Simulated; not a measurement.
Starting structure for the (111)A surface of zinc-blende BP, B-terminated, 2x2 cell from a buckled start (bottom of the slab: 3 H on 4 bottom sites).

```yaml
crystal:
  lattice:
    - [6.43241, 0.00000, 0.00000]
    - [-3.21621, 5.57063, 0.00000]
    - [0.00000, 0.00000, 29.00000]
  atoms:
    - { symbol: P, position: [0.00000, 0.00000, 0.32809] }
    - { symbol: P, position: [0.50000, 0.00000, 0.32809] }
    - { symbol: P, position: [0.00000, 0.50000, 0.32809] }
    - { symbol: P, position: [0.50000, 0.50000, 0.32809] }
    - { symbol: B, position: [0.33333, 0.16667, 0.35073] }
    - { symbol: B, position: [0.83333, 0.16667, 0.35073] }
    - { symbol: B, position: [0.33333, 0.66667, 0.35073] }
    - { symbol: B, position: [0.83333, 0.66667, 0.35073] }
    - { symbol: P, position: [0.33333, 0.16667, 0.41865] }
    - { symbol: P, position: [0.83333, 0.16667, 0.41865] }
    - { symbol: P, position: [0.33333, 0.66667, 0.41865] }
    - { symbol: P, position: [0.83333, 0.66667, 0.41865] }
    - { symbol: B, position: [0.16667, 0.33333, 0.44128] }
    - { symbol: B, position: [0.66667, 0.33333, 0.44128] }
    - { symbol: B, position: [0.16667, 0.83333, 0.44128] }
    - { symbol: B, position: [0.66667, 0.83333, 0.44128] }
    - { symbol: P, position: [0.16667, 0.33333, 0.50920] }
    - { symbol: P, position: [0.66667, 0.33333, 0.50920] }
    - { symbol: P, position: [0.16667, 0.83333, 0.50920] }
    - { symbol: P, position: [0.66667, 0.83333, 0.50920] }
    - { symbol: B, position: [0.00000, 0.00000, 0.53184] }
    - { symbol: B, position: [0.50000, 0.00000, 0.53184] }
    - { symbol: B, position: [0.00000, 0.50000, 0.53184] }
    - { symbol: B, position: [0.50000, 0.50000, 0.53184] }
    - { symbol: P, position: [0.00000, 0.00000, 0.59975] }
    - { symbol: P, position: [0.50000, 0.00000, 0.59975] }
    - { symbol: P, position: [0.00000, 0.50000, 0.59975] }
    - { symbol: P, position: [0.50000, 0.50000, 0.59975] }
    - { symbol: B, position: [0.33333, 0.16667, 0.62239] }
    - { symbol: B, position: [0.83333, 0.16667, 0.62239] }
    - { symbol: B, position: [0.33333, 0.66667, 0.62239] }
    - { symbol: B, position: [0.83333, 0.66667, 0.62239] }
    - { symbol: P, position: [0.33333, 0.16667, 0.69030] }
    - { symbol: P, position: [0.83333, 0.16667, 0.69030] }
    - { symbol: P, position: [0.33333, 0.66667, 0.69030] }
    - { symbol: P, position: [0.83333, 0.66667, 0.69030] }
    - { symbol: B, position: [0.16667, 0.33333, 0.71294] }
    - { symbol: B, position: [0.66667, 0.33333, 0.71294] }
    - { symbol: B, position: [0.16559, 0.84051, 0.70777] }
    - { symbol: B, position: [0.67713, 0.83872, 0.72156] }
    - { symbol: H, position: [0.00000, 0.00000, 0.27844] }
    - { symbol: H, position: [0.50000, 0.00000, 0.27844] }
    - { symbol: H, position: [0.00000, 0.50000, 0.27844] }
```

These are PBE (plane waves to 420 eV, PAW) values and carry that method's errors.

Model: 43-atom slab, 12.9 Å thick at the start with caps and adatoms (thin: gaps and levels are the slab's own), 4x4x1 mesh, Fermi-Dirac 0.025 eV, dipole correction, 8 atoms held, the rest relaxed; no symmetry held; spin-polarised, no spin-orbit, no U. Held atoms (counted from 1): 9, 10, 11, 12, 13, 14, 15, 16.

Which atoms move most when this structure relaxes, how far, and what energy is gained?

the energy falls by 1.77 eV. The run ends with a moment of 1.0 μB a cell, a value that depends on the mesh. In PBE it lies 0.02 eV a 1x1 cell over the lowest computed structure of the same composition (ideal B-terminated 1x1). Moves over a fifth of the largest (Å, atoms counted from 1):

| atom | Δx | Δy | Δz |
|---|---|---|---|
| B40 | -0.05 | -0.03 | -0.50 |
| B38 | 0.00 | 0.00 | -0.25 |
| P4 | 0.00 | 0.00 | -0.16 |
| B37 | 0.00 | 0.00 | -0.14 |
| B39 | 0.03 | -0.04 | -0.10 |

Path of the relaxation:

| step | E − E_final (eV) |
|---|---|
| 1 | 1.771 |
| 2 | 0.349 |
| 3 | 0.035 |
| 4 | 0.013 |
| 7 | 0.001 |
| 8 | 0.000 |
| 9 | 0.000 |
| 10 | 0.000 |
